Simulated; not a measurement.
We look at the surface energy of the Al(111) slab, the mean of its two faces. Reaction: 32 Al (fcc) → cell A.

A: a slab of Al (fcc, Fm-3m) cut along (111), 32 atoms, hexagonal cell of 5.71 Å (28.3 Å²), symmetry P-3m1 within 0.02 Å, 16.6 Å thick under 16 Å of vacuum, in-plane vectors held at the crystal's; planes from bottom to top: Al4 × 8; all atoms within 0.5 Å of the crystal's sites, so no reconstruction; spin state with PBE: run without spin.

The program with PAW potentials; structures come from PBE relaxations, nuclei static, no net charge. The program runs with its default PAW set. Other levels take these structures. The lattices are those relaxed with PBE, so at other levels the solids can be strained, which adds to the spread. Larger cells are relaxed from a start prepared with the learned potential CHGNet, on a coarser mesh till forces fall under 0.03 eV/Å, which some starts already meet. A dispersion term (D3(BJ), or D4 for r2SCAN) was computed beside these levels and is taken off wherever the name lacks it.

Measured surface energy, not of this face alone: 1.14 J/m² (liquid surface tension extrapolated to 0 K by a phenomenological method; average over faces; as tabulated in Patra and co-workers, 2017, arXiv:1702.08515). It is no value for one ideal face, so it sets the scale and ranks no level.

Q: What do the levels (PBE, LDA, PBEsol, RPBE, r2SCAN) give beside the measured value?

A: 
```tsv
Functional	computed (J/m²)	computed less measured
PBE	0.82	-0.32
LDA	1.03	-0.11
PBEsol	0.99	-0.15
RPBE	0.72	-0.42
r2SCAN	0.98	-0.16
```

The levels shown span 0.31 J/m², from RPBE (0.72) to LDA (1.03).
